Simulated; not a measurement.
Consider a (001) superlattice of 6 double layers of BeSe and 6 of ZnS (both in the zinc blende type), in-plane lattice that of BeSe; the first cation plane of ZnS is replaced by that of BeSe, so both interfaces are alike; the cell holds Be7Se6S6Zn5. Offsets are the edge of ZnS less that of BeSe.

Values marked by level come from PBE (plane waves to 420 eV, PAW); HSE06 (plane waves to 420 eV, PAW). Geometries and values that name no level are of the first. Scalar-relativistic, without spin–orbit coupling; PBE gaps are too small against experiment. Its k-point mesh 7×7×1, Fermi–Dirac width 0.01 eV. HSE06 ran on meshes of its own (6×6×4); its edges and gaps are taken over the mesh and over extra points off it, mostly where PBE has its edges.

Task: Predict its period, gap and band alignment.

Result: 
- period = 32.19 Å
- in-plane lattice vector = 3.662 Å
- strain of bulk ZnS held on this lattice, in plane and along the normal = -4.88 %, then +5.44 %
- PBE gap of the superlattice over the mesh and listed points off it = 2.38 eV
- valence offset, ZnS less BeSe (PBE) = -0.14 eV
- conduction offset, ZnS less BeSe (PBE) = -0.78 eV
- alignment (PBE) = type II (staggered)
- valence offset, ZnS less BeSe (HSE06 edges on the PBE line-up) = -0.30 eV
- conduction offset, ZnS less BeSe (HSE06 edges on the PBE line-up) = -0.56 eV
- alignment (HSE06 edges on the PBE line-up) = type II (staggered)
